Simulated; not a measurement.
# A computed series for PbTiO3: carrier doping

The reference is PbTiO$_{3}$ (space group P4mm, No. 99; a = 3.839 Å, c = 4.781 Å).

Carriers are added at fixed cell with a uniform background; the Fermi–Dirac width is that of 300 K.

All numbers come from PBE (PAW; 420 eV plane waves; scalar-relativistic without spin-orbit coupling).

Candidates:
(a) electrons 1.0×10^22 cm⁻³
(b) holes 2.0×10^22 cm⁻³
(c) electrons 3.0×10^21 cm⁻³
(d) electrons 2.0×10^22 cm⁻³
(e) holes 3.0×10^21 cm⁻³

Before the change:

```
Item                           Result
----------------------------  -------
Gap between the host's bands  1.97 eV
```

Q: Order them by gap between the host's bands, lowest first.

A: (b) holes 2.0×10^22 cm⁻³ (1.70 eV), (e) holes 3.0×10^21 cm⁻³ (1.97 eV), (d) electrons 2.0×10^22 cm⁻³ (2.08 eV), (c) electrons 3.0×10^21 cm⁻³ (2.25 eV), (a) electrons 1.0×10^22 cm⁻³ (2.41 eV)

Carriers are added with a uniform compensating background; total energy and stress of such cells depend on the potential's zero and are not compared; many-body gap narrowing is missing at this level. Spin-orbit coupling, missing from the scalar runs, can matter with Pb. Whether these cells are dynamically stable was not tested. The final runs are not spin-polarised.
